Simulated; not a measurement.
InAs: element substitutions

Take InAs in the zinc blende structure (space group F-43m, No. 216; a = 6.186 Å) as the base.

Each row replaces one element on all its sites; cell and atoms are relaxed.

Levels (PAW): PBE (420 eV, spin-orbit coupling left out); PBEsol (420 eV, scalar-relativistic without spin-orbit coupling).

The base cell above is that of PBE; each level relaxes its own structures.

```
case     lattice parameter a, PBE  lattice parameter a, PBEsol
-------  ------------------------  ---------------------------
In → B                    4.809 Å                      4.768 Å
As → Sb                   6.636 Å                      6.519 Å
In → Ru                   5.471 Å                          [?]
As → Ru                   6.015 Å                          [?]
```

### Question
Complete the table.

### Answer

- In → Ru, lattice parameter a, PBEsol: 5.404 Å
- As → Ru, lattice parameter a, PBEsol: 5.910 Å

PBE lies above PBEsol in every row, by 0.041 Å to 0.117 Å. They put the cases in the same order.

Stability against distortions was not tested. As relaxed here, RuAs and InRu are hypothetical phases, not in the database extracts checked. The final runs are not spin-polarised. An odd electron count without spin: RuAs and InRu.
